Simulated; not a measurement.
A 73-atom cell of Si interstitial in alpha quartz, charge 0, off equilibrium (a step of a relaxation). These are PBE, PAW (plane waves to 420 eV) values and carry that method's errors. 2×2×2 Γ-centred k-points, no spin polarisation. The relaxation began from the geometry relaxed at the charge before, with small random moves. Other starts of this defect can end lower.

```
73
Lattice="10.042 0.000 0.000 -5.021 8.697 0.000 0.000 0.000 11.019" Properties=species:S:1:pos:R:3 pbc="T T T"
Si    -1.024     2.038     1.674
Si     2.327    -0.069     3.599
Si     1.476     2.289    -0.076
O     -0.878     3.308     2.679
O      0.394     1.686     0.982
O      1.562     0.950     4.556
O      0.973     3.506     4.606
O      3.274     0.568     2.456
O      2.928     2.455     0.642
Si    -1.097     2.244     7.431
Si     2.490     0.107     9.001
Si     1.423     2.269     5.541
O     -0.861     3.273     8.657
O      0.296     1.915     6.650
O      1.590     1.293     9.662
O      0.990     3.767    10.492
O      3.587     0.758     7.962
O      2.849     2.582     6.188
Si    -3.879     6.473     1.753
Si    -0.058     4.319     3.632
Si    -1.283     6.717     0.022
O     -3.735     7.562     2.966
O     -2.431     6.211     1.066
O     -1.179     5.093     4.524
O     -1.646     7.662     4.573
O      0.804     5.376     2.763
O      0.043     7.130     0.877
Si    -4.044     6.476     7.417
Si     0.050     4.423     9.337
Si    -1.608     6.256     5.546
O     -3.502     7.821     8.144
O     -3.071     6.060     6.167
O     -0.936     5.517    10.006
O     -1.771     8.014    10.201
O      1.030     5.110     8.234
O     -0.545     6.523     6.731
Si     3.899     1.971     1.827
Si     7.715     0.069     3.679
Si     6.357     2.165     0.019
O      3.973     3.104     3.023
O      5.403     1.656     1.248
O      7.060     1.256     4.601
O      6.115     3.699     4.568
O      8.607     0.705     2.510
O      7.863     2.383     0.587
Si     3.984     2.178     7.312
Si     7.337     0.045     9.007
Si     6.629     2.533     5.523
O      4.054     3.372     8.419
O      5.409     2.033     6.567
O      6.377     1.068     9.833
O      5.798     3.573    10.466
O      8.306     0.857     7.979
O      7.905     2.967     6.396
Si     1.201     6.708     1.932
Si     4.896     4.271     3.641
Si     3.689     6.688    -0.022
O      1.403     7.934     3.035
O      2.611     6.462     1.182
O      3.997     5.231     4.582
O      3.595     7.788     4.583
O      5.600     5.091     2.397
O      5.138     7.051     0.640
Si     1.003     6.430     7.276
Si     4.908     4.376     9.374
Si     3.549     6.449     5.513
O      1.355     7.748     8.149
O      2.043     6.172     6.058
O      3.822     5.331    10.118
O      3.249     7.916    10.046
O      5.953     5.255     8.483
O      4.518     6.707     6.794
Si     5.003     0.067     4.883
```

Task: Which atoms (counted from 1) feel the largest forces, and how much energy is released by the end of this relaxation?

Result: 
| atom | Fx | Fy | Fz | size (eV/Å) |
|---|---|---|---|---|
| Si37 | 0.47 | -0.87 | 1.69 | 1.96 |
| Si48 | -1.32 | -1.19 | 0.30 | 1.80 |
| Si2 | 1.38 | -0.50 | 0.81 | 1.67 |
| O50 | 1.36 | 0.51 | -0.17 | 1.46 |
| Si30 | 0.76 | 1.06 | -0.64 | 1.46 |
| O8 | -0.25 | 0.61 | -1.18 | 1.36 |
Relaxation lowers the energy by 1.86 eV.
